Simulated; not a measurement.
## (GaAs)10/(InP)10 zinc blende (001) superlattice on InP

A (001) superlattice of 10 double layers of GaAs and 10 of InP (both in the zinc blende type), in-plane lattice that of InP; the cell holds Ga10As10In10P10; its two interfaces are unlike, and offsets are their mean.

Level of theory: PBE (plane waves to 420 eV, PAW). No spin–orbit coupling; PBE gaps are too small against experiment. Its k-point mesh 7×7×1, Fermi–Dirac width 0.01 eV.

```
Property                                                                                Result
-----------------------------------------------------------------------  ---------------------
period                                                                                 57.57 Å
in-plane lattice vector                                                                4.215 Å
strain of bulk GaAs held on this lattice, in plane and along the normal  +3.74 %, then -3.25 %
PBE gap of the superlattice over the mesh and listed points off it                     0.05 eV
```

```xyz
40
Lattice="4.2147 0.0000 0.0000 0.0000 4.2147 0.0000 0.0000 0.0000 57.5732" Properties=species:S:1:pos:R:3 pbc="T T T"
Ga     0.0000     0.0000    -0.0264
As     2.1074     0.0000     1.3607
Ga     2.1074     2.1074     2.7473
As     0.0000     2.1074     4.1384
Ga     0.0000     0.0000     5.5284
As     2.1074     0.0000     6.9184
Ga     2.1074     2.1074     8.3087
As     0.0000     2.1074     9.6986
Ga     0.0000     0.0000    11.0889
As     2.1074     0.0000    12.4785
Ga     2.1074     2.1074    13.8686
As     0.0000     2.1074    15.2579
Ga     0.0000     0.0000    16.6477
As     2.1074     0.0000    18.0368
Ga     2.1074     2.1074    19.4264
As     0.0000     2.1074    20.8152
Ga     0.0000     0.0000    22.2051
As     2.1074     0.0000    23.5936
Ga     2.1074     2.1074    24.9852
As     0.0000     2.1074    26.3610
In     0.0000     0.0000    27.9714
P      2.1074     0.0000    29.4617
In     2.1074     2.1074    30.9527
P      0.0000     2.1074    32.4410
In     0.0000     0.0000    33.9298
P      2.1074     0.0000    35.4181
In     2.1074     2.1074    36.9066
P      0.0000     2.1074    38.3949
In     0.0000     0.0000    39.8834
P      2.1074     0.0000    41.3719
In     2.1074     2.1074    42.8605
P      0.0000     2.1074    44.3492
In     0.0000     0.0000    45.8381
P      2.1074     0.0000    47.3269
In     2.1074     2.1074    48.8161
P      0.0000     2.1074    50.3052
In     0.0000     0.0000    51.7947
P      2.1074     0.0000    53.2840
In     2.1074     2.1074    54.7726
P      0.0000     2.1074    56.2731
```
